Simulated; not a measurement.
Seebeck coefficient (μV/K, mean over directions) of p-type Si (Fd-3m) against carrier density, PBEsol with spin-orbit coupling, rigid bands. Computed gap 0.45 eV; densities at which minority carriers matter at this gap, or further valleys turn the trend, are left out. Conductivity mass 0.35 mₑ (harmonic mean over directions), N_v = 2.2e19 cm⁻³ at 300 K.

```json
[
 {"hole density": "1e17 cm⁻³", "300 K": "[?]"},
 {"hole density": "1e18 cm⁻³", "300 K": "511"},
 {"hole density": "3e18 cm⁻³", "300 K": "417"},
 {"hole density": "1e19 cm⁻³", "300 K": "[?]"},
 {"hole density": "3e19 cm⁻³", "300 K": "229"},
 {"hole density": "1e20 cm⁻³", "300 K": "142"},
 {"hole density": "3e20 cm⁻³", "300 K": "78"},
 {"hole density": "1e21 cm⁻³", "300 K": "36"}
]
```

**Question.** What belongs in the gaps?

**Answer.** 
- 1e17 cm⁻³, 300 K: 709
- 1e19 cm⁻³, 300 K: 316

Rigid bands with a gap fixed in temperature, one relaxation time for all states, no polarons or phonon drag, and whether or not such doping can be reached.
